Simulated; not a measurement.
# Nb2GaC: element substitutions

Take Nb$_{2}$GaC (space group P6_3/mmc, No. 194; a = 3.118 Å, c = 13.481 Å; relaxed here with PBEsol from a computed database's structure, its experimental status unchecked) as the base.

Each row replaces one element on all its sites; cell and atoms are relaxed.

Level of theory: DFT with PBEsol, PAW potentials and a 420 eV plane-wave cutoff, no SOC.

| case | lattice parameter a | c/a ratio |
|---|---|---|
| base | 3.118 Å | 4.324 |
| C → Pb | 3.065 Å | 6.041 |
| C → Sn | 3.023 Å | 6.076 |
| Ga → B | ___ | ___ |

Some entries are withheld; estimate them.


- Ga → B, lattice parameter a: 3.145 Å
- Ga → B, c/a ratio: 3.531

Whether these cells are dynamically stable was not tested. As relaxed here, Nb2GaPb, Nb2GaSn and Nb2BC are hypothetical phases, not in the database extracts checked. All final runs are without spin polarisation. Nb2GaPb, Nb2GaSn and Nb2BC changed shape or symmetry markedly on relaxing and may have left the parent's structure type.
